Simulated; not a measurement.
The parent structure is BaTiO$_{3}$ (space group R3m, No. 160; a = 5.635 Å, c = 6.925 Å (hexagonal axes)).

The values are results of plane-wave PAW DFT at the PBEsol level (unnamed code 420 eV), no SOC, not measurements.

For the base:

```
Quantity                        Value
----------------------------  -------
Gap between the host's bands  2.32 eV
```

The change: 1.27 holes added to each cell, a density of 2.0×10^22 cm⁻³, with a uniform compensating background at fixed cell, with the atoms relaxed, and a 300 K Fermi–Dirac width.

Estimate the effect on the gap between the host's bands.

The gap between the host's bands falls by 0.033 eV to 2.28 eV. With the holes, the atoms relax out of the polar distortion (R3m to R-3m), so the change includes the effect of the new structure.

Predict the new Fermi level from band edge.

The Fermi level relative to the doped band's edge (positive inside the band; to 0.05 eV) amounts to +0.35 eV.

Carriers are added with a uniform compensating background; total energy and stress of such cells depend on the potential's zero and are not compared; many-body gap narrowing is missing at this level. Whether these cells are dynamically stable was not tested. All final runs are without spin polarisation. This is not the structure that BaTiO3 has at room temperature and ambient pressure.
